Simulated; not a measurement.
## HfSiO4 (I4_1/amd): the defect Cl on the O site (Cl_O)

Method: PBE, PAW (plane waves to 420 eV). A supercell of 96 sites (1×1×2 repeats of a cell of 48 atoms) was used; the energies come from a 2×2×2 shifted sampling of its zone. Site at the start: the O site. Energies of charged states are corrected for periodic images (point charge plus alignment at distant sites). Dielectric constants: PBE linear response of the host. Host gap at this level: 5.31 eV. Finite-size and sampling errors can reach tenths of an eV here. The semilocal functional narrows the gap, so deep levels can fall outside it. Spin–orbit coupling is left out, which matters for these heavy elements. Each state is the lowest found from its start.

Charges with a result: +1, 0, −1. Others weren't obtained, and one of them could lie lower, also by skipping a charge.

```
charge         moment (μB)  largest move off a lattice site (Å)  image correction with alignment (eV)
------  ------------------  -----------------------------------  ------------------------------------
+1      not spin-polarised                                 0.50                                  0.25
0                      1.0                                 0.99                                  0.00
−1      not spin-polarised                                 1.16                                 -0.04
```

Transition levels above the valence-band maximum: ε(+1/0) = 4.04 eV; ε(0/−1) = 3.31 eV. On the lower envelope of the bound states, inside the gap: (+1/−1) at 3.68 eV; the others aren't thermodynamic.

Flagged in the runs: a host whose relaxation on this sampling wasn't shown to rest, a strain field that reaches the edge of the cell.

All states together cost very roughly 4 core-hours.
